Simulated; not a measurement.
Consider HfN in the rock salt structure (space group Fm-3m, No. 225; a = 4.468 Å; relaxed with 0.1 eV smearing). Axes: x, y, z lie along the cube axes.

Method: LDA, spin-orbit coupling left out.

Before the change:

| Property | Result |
|---|---|
| Shortest interatomic distance | 2.234 Å |

Modification: the cell is compressed by 1.50 % along z with no lateral relaxation, atoms relaxed at fixed cell.

What does the calculation give for the energy relative to the base after the change?

The energy grows by 5.6 meV/atom.

What happens to the stress?

The stress (xx, yy, zz, yz, xz, xy; compression positive) amounts to (1.8, 1.8, 11.1, 0.0, 0.0, 0.0) GPa.

The cells carry an imposed strain or load. Stability against distortions was not tested. All final runs are without spin polarisation. An odd electron count without spin: HfN.
